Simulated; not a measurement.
A set of related cells and their work function (top / bottom face where they differ).

Cell A: a slab of Al (fcc, Fm-3m) cut along (111), 80 atoms, rectangular cell of 11.43 × 9.90 Å (113.1 Å²), symmetry C2/m within 0.02 Å, 9.4 Å thick under 16 Å of vacuum, in-plane vectors held at the crystal's; planes from bottom to top: Al16 × 5; all atoms within 0.5 Å of the crystal's sites, so no reconstruction; spin state with PBE: run without spin, k-point mesh 3×4×1.
```
CELL_PARAMETERS angstrom
     11.42999     0.00000     0.00000
      0.00000     9.89866     0.00000
      0.00000     0.00000    25.33255
ATOMIC_POSITIONS crystal
  Al 0.00000 0.16746 0.31544
  Al 0.25000 0.16746 0.31544
  Al 0.50000 0.16746 0.31544
  Al 0.75000 0.16746 0.31544
  Al 0.12500 0.41746 0.31544
  Al 0.37500 0.41746 0.31544
  Al 0.62500 0.41746 0.31544
  Al 0.87500 0.41746 0.31544
  Al 0.00000 0.66746 0.31544
  Al 0.25000 0.66746 0.31544
  Al 0.50000 0.66746 0.31544
  Al 0.75000 0.66746 0.31544
  Al 0.12500 0.91746 0.31544
  Al 0.37500 0.91746 0.31544
  Al 0.62500 0.91746 0.31544
  Al 0.87500 0.91746 0.31544
  Al 0.00000 0.99990 0.40879
  Al 0.25000 0.99990 0.40879
  Al 0.50000 0.99990 0.40879
  Al 0.75000 0.99990 0.40879
  Al 0.12500 0.24990 0.40879
  Al 0.37500 0.24990 0.40879
  Al 0.62500 0.24990 0.40879
  Al 0.87500 0.24990 0.40879
  Al 0.00000 0.49990 0.40879
  Al 0.25000 0.49990 0.40879
  Al 0.50000 0.49990 0.40879
  Al 0.75000 0.49990 0.40879
  Al 0.12500 0.74990 0.40879
  Al 0.37500 0.74990 0.40879
  Al 0.62500 0.74990 0.40879
  Al 0.87500 0.74990 0.40879
  Al 0.12500 0.08333 0.50000
  Al 0.37500 0.08333 0.50000
  Al 0.62500 0.08333 0.50000
  Al 0.87500 0.08333 0.50000
  Al 0.00000 0.33333 0.50000
  Al 0.25000 0.33333 0.50000
  Al 0.50000 0.33333 0.50000
  Al 0.75000 0.33333 0.50000
  Al 0.12500 0.58333 0.50000
  Al 0.37500 0.58333 0.50000
  Al 0.62500 0.58333 0.50000
  Al 0.87500 0.58333 0.50000
  Al 0.00000 0.83333 0.50000
  Al 0.25000 0.83333 0.50000
  Al 0.50000 0.83333 0.50000
  Al 0.75000 0.83333 0.50000
  Al 0.00000 0.16677 0.59121
  Al 0.25000 0.16677 0.59121
  Al 0.50000 0.16677 0.59121
  Al 0.75000 0.16677 0.59121
  Al 0.12500 0.41677 0.59121
  Al 0.37500 0.41677 0.59121
  Al 0.62500 0.41677 0.59121
  Al 0.87500 0.41677 0.59121
  Al 0.00000 0.66677 0.59121
  Al 0.25000 0.66677 0.59121
  Al 0.50000 0.66677 0.59121
  Al 0.75000 0.66677 0.59121
  Al 0.12500 0.91677 0.59121
  Al 0.37500 0.91677 0.59121
  Al 0.62500 0.91677 0.59121
  Al 0.87500 0.91677 0.59121
  Al 0.00000 0.99921 0.68456
  Al 0.25000 0.99921 0.68456
  Al 0.50000 0.99921 0.68456
  Al 0.75000 0.99921 0.68456
  Al 0.12500 0.24921 0.68456
  Al 0.37500 0.24921 0.68456
  Al 0.62500 0.24921 0.68456
  Al 0.87500 0.24921 0.68456
  Al 0.00000 0.49921 0.68456
  Al 0.25000 0.49921 0.68456
  Al 0.50000 0.49921 0.68456
  Al 0.75000 0.49921 0.68456
  Al 0.12500 0.74921 0.68456
  Al 0.37500 0.74921 0.68456
  Al 0.62500 0.74921 0.68456
  Al 0.87500 0.74921 0.68456
```

Cell B: a slab of Al (fcc, Fm-3m) cut along (111), 84 atoms, rectangular cell of 11.43 × 9.90 Å (113.1 Å²), symmetry P1 within 0.02 Å, 10.5 Å thick under 16 Å of vacuum, in-plane vectors held at the crystal's; planes from bottom to top: Al16 × 5 | H4; added, foreign or displaced atoms, above the top plane: H bound to 2 Al at 1.82 Å; H bound to 3 Al at 1.89–1.96 Å; H bound to 2 Al at 1.79–1.82 Å; H bound to 3 Al at 1.93 Å; spin state with PBE: run without spin, k-point mesh 3×4×1.
```xyz
84
Lattice="11.4300 0.0000 0.0000 0.0000 9.8987 0.0000 0.0000 0.0000 26.7692" Properties=species:S:1:pos:R:3 pbc="T T T"
Al    -0.0013     1.6683     8.0124
Al     2.8518     1.6729     8.0176
Al     5.7129     1.6662     8.0074
Al     8.5724     1.6713     8.0139
Al     1.4278     4.1401     8.0250
Al     4.2751     4.1422     8.0164
Al     7.1430     4.1430     8.0053
Al     9.9988     4.1449     8.0107
Al    -0.0007     6.6180     8.0276
Al     2.8553     6.6232     8.0289
Al     5.7154     6.6229     7.9947
Al     8.5764     6.6213     8.0265
Al     1.4338     9.0878     8.0082
Al     4.2891     9.0858     8.0043
Al     7.1467     9.0950     7.9867
Al    10.0103     9.0896     8.0173
Al     0.0034     9.9071    10.3765
Al     2.8545     0.0102    10.3835
Al     5.7173     0.0180    10.3612
Al     8.5741     0.0145    10.3799
Al     1.4267     2.4789    10.3914
Al     4.2836     2.4934    10.3809
Al     7.1426     2.4986    10.3782
Al    10.0041     2.4945    10.3804
Al    11.4322     4.9479    10.3867
Al     2.8555     4.9534    10.3878
Al     5.7082     4.9651    10.3679
Al     8.5724     4.9583    10.3779
Al     1.4279     7.4337    10.3849
Al     4.2900     7.4361    10.3821
Al     7.1453     7.4438    10.3641
Al    10.0083     7.4357    10.3932
Al     1.4184     0.8289    12.7311
Al     4.2884     0.8354    12.6818
Al     7.1434     0.8340    12.6762
Al    10.0172     0.8395    12.6968
Al    -0.0012     3.3017    12.7360
Al     2.8433     3.3137    12.6886
Al     5.7025     3.3152    12.6946
Al     8.5813     3.3154    12.6872
Al     1.4201     5.7793    12.6902
Al     4.2819     5.7800    12.6917
Al     7.1367     5.7798    12.6785
Al    10.0107     5.7793    12.6862
Al    11.4465     8.2705    12.7043
Al     2.8489     8.2693    12.6950
Al     5.7274     8.2561    12.6890
Al     8.5720     8.2704    12.6839
Al     0.0126     1.6893    15.0969
Al     2.8575     1.6649    15.0048
Al     5.7107     1.6725    14.9856
Al     8.5489     1.6448    14.9912
Al     1.4097     4.1601    15.0303
Al     4.2658     4.1321    15.0204
Al     7.1446     4.1306    15.0031
Al    10.0096     4.1379    15.0261
Al     0.0117     6.6764    14.9900
Al     2.8503     6.6071    14.9787
Al     5.7186     6.6043    15.0145
Al     8.5850     6.5872    14.9598
Al     1.4182     9.1166    15.0939
Al     4.3286     9.0570    14.9848
Al     7.1371     9.0627    15.0182
Al    10.0030     9.0949    15.0036
Al    -0.0473     0.0537    17.4393
Al     3.0372    -0.0341    17.2630
Al     5.7846     9.9461    17.3434
Al     8.5821    -0.0147    17.3559
Al     1.4837     2.4891    17.4036
Al     4.2858     2.4901    17.3727
Al     7.1140     2.4780    17.3707
Al     9.8980     2.4847    17.3250
Al    -0.0042     5.0645    17.3503
Al     2.8299     4.9611    17.3583
Al     5.7016     4.9285    17.3642
Al     8.5526     4.9242    17.3448
Al     1.4542     7.4898    17.4015
Al     4.2478     7.3532    17.3437
Al     7.1585     7.3679    17.3274
Al     9.8963     7.3853    17.2859
H      0.4757     8.5611    18.4926
H      5.7478     8.2320    18.2392
H     12.4312     1.1302    18.4722
H     -0.0486     3.3406    18.2120
```

Cell C: a slab of Al (fcc, Fm-3m) cut along (111), 88 atoms, rectangular cell of 11.43 × 9.90 Å (113.1 Å²), symmetry Pm within 0.02 Å, 10.6 Å thick under 16 Å of vacuum, in-plane vectors held at the crystal's; planes from bottom to top: Al16 × 5 | H8; added, foreign or displaced atoms, above the top plane: two times H bound to 3 Al at 1.89–1.94 Å; two times H bound to 2 Al at 1.76–1.84 Å; two times H bound to 2 Al at 1.84–1.89 Å; H bound to 2 Al at 1.78 Å; H bound to 1 Al at 1.80 Å, with two more Al slightly farther off, so in a lopsided hollow and not on top of an atom; spin state with PBE: run without spin, k-point mesh 3×4×1.
```
CELL_PARAMETERS angstrom
     11.42999     0.00000     0.00000
      0.00000     9.89866     0.00000
      0.00000     0.00000    26.75526
ATOMIC_POSITIONS crystal
  Al 0.00088 0.16698 0.30059
  Al 0.25000 0.16724 0.30108
  Al 0.49912 0.16698 0.30059
  Al 0.75000 0.16754 0.29901
  Al 0.12645 0.41741 0.30056
  Al 0.37355 0.41741 0.30056
  Al 0.62447 0.41781 0.29898
  Al 0.87553 0.41781 0.29898
  Al 0.00044 0.66806 0.29981
  Al 0.25000 0.66839 0.30111
  Al 0.49956 0.66806 0.29981
  Al 0.75000 0.66835 0.29877
  Al 0.12540 0.91759 0.30169
  Al 0.37460 0.91759 0.30169
  Al 0.62443 0.91755 0.29932
  Al 0.87557 0.91755 0.29932
  Al 0.00167 0.00177 0.38870
  Al 0.25000 0.00043 0.39002
  Al 0.49833 0.00177 0.38870
  Al 0.75000 0.00158 0.38772
  Al 0.12613 0.25046 0.38927
  Al 0.37387 0.25046 0.38927
  Al 0.62414 0.25130 0.38792
  Al 0.87586 0.25130 0.38792
  Al 0.00120 0.50057 0.38838
  Al 0.25000 0.49932 0.38909
  Al 0.49880 0.50057 0.38838
  Al 0.75000 0.50082 0.38673
  Al 0.12529 0.74907 0.38916
  Al 0.37471 0.74907 0.38916
  Al 0.62428 0.75146 0.38728
  Al 0.87572 0.75146 0.38728
  Al 0.12609 0.08473 0.47657
  Al 0.37391 0.08473 0.47657
  Al 0.62324 0.08593 0.47477
  Al 0.87676 0.08593 0.47477
  Al 0.00214 0.33412 0.47597
  Al 0.25000 0.33262 0.47712
  Al 0.49786 0.33412 0.47597
  Al 0.75000 0.33564 0.47373
  Al 0.12567 0.58102 0.47561
  Al 0.37433 0.58102 0.47561
  Al 0.62445 0.58542 0.47292
  Al 0.87555 0.58542 0.47292
  Al 0.99961 0.83414 0.47419
  Al 0.25000 0.83123 0.47569
  Al 0.50039 0.83414 0.47419
  Al 0.75000 0.83844 0.47321
  Al 0.00191 0.16913 0.56352
  Al 0.25000 0.17054 0.56762
  Al 0.49809 0.16913 0.56352
  Al 0.75000 0.17043 0.56034
  Al 0.12592 0.41765 0.56529
  Al 0.37408 0.41765 0.56529
  Al 0.62585 0.42154 0.55930
  Al 0.87415 0.42154 0.55930
  Al 0.99859 0.67135 0.55970
  Al 0.25000 0.66468 0.56279
  Al 0.50141 0.67135 0.55970
  Al 0.75000 0.66783 0.55797
  Al 0.12013 0.91723 0.56029
  Al 0.37987 0.91723 0.56029
  Al 0.62518 0.91753 0.56063
  Al 0.87482 0.91753 0.56063
  Al 0.99419 0.00802 0.64986
  Al 0.25000 0.97588 0.64232
  Al 0.50581 0.00802 0.64986
  Al 0.75000 0.00643 0.64838
  Al 0.12566 0.24690 0.65797
  Al 0.37434 0.24690 0.65797
  Al 0.62845 0.25938 0.64741
  Al 0.87155 0.25938 0.64741
  Al 0.99502 0.50268 0.64895
  Al 0.25000 0.50060 0.65514
  Al 0.50498 0.50268 0.64895
  Al 0.75000 0.50468 0.64838
  Al 0.12438 0.74210 0.64839
  Al 0.37562 0.74210 0.64839
  Al 0.63028 0.75007 0.64682
  Al 0.86972 0.75007 0.64682
  H  0.99808 0.83691 0.68155
  H  0.50192 0.83691 0.68155
  H  0.06986 0.10425 0.69495
  H  0.13549 0.41433 0.69128
  H  0.25000 0.21882 0.69676
  H  0.25000 0.65292 0.69220
  H  0.36451 0.41433 0.69128
  H  0.43014 0.10425 0.69495
```

All numbers come from an electronic-structure code, plane waves with PAW, the program's default PAW set, cutoff 420 eV, 500 eV for r2SCAN. The structures are at rest with PBE, within the held lattices; other levels are single points on them. Neutral cells; Fermi-Dirac smearing of at most 0.10 eV in the solids, energies taken to zero width. The lattices are those relaxed with PBE, so at other levels the solids can be strained, which adds to the spread. Larger cells are relaxed from a start prepared with the learned potential CHGNet, on a coarser mesh till forces fall under 0.03 eV/Å, which some starts already meet. No structure search was made; lower ones may exist. Values are for these cell sizes. A dispersion term ran beside these levels; it doesn't touch the electrons. Vacuum level less Fermi level; the slabs are metallic.

Q: Predict the work function (top / bottom face where they differ) (eV) of each cell with PBE.

A: 
```csv
system,PBE
A,4.11
B,4.05 / 4.09
C,4.09
```

With PBE the top face's value is lowest for B. A and C differ by no more than the bare bottom faces do among the cells, so their order isn't settled. Hydrogen at these coverages hardly changes the work function.

Q: How do the other levels compare?

A: 
```json
[
 {"cell": "A", "r2SCAN": "4.16"},
 {"cell": "B", "r2SCAN": "4.07 / 4.14"},
 {"cell": "C", "r2SCAN": "4.09 / 4.13"}
]
```

With r2SCAN the top face's value is highest for A. B and C differ by no more than the bare bottom faces do among the cells, so their order isn't settled.
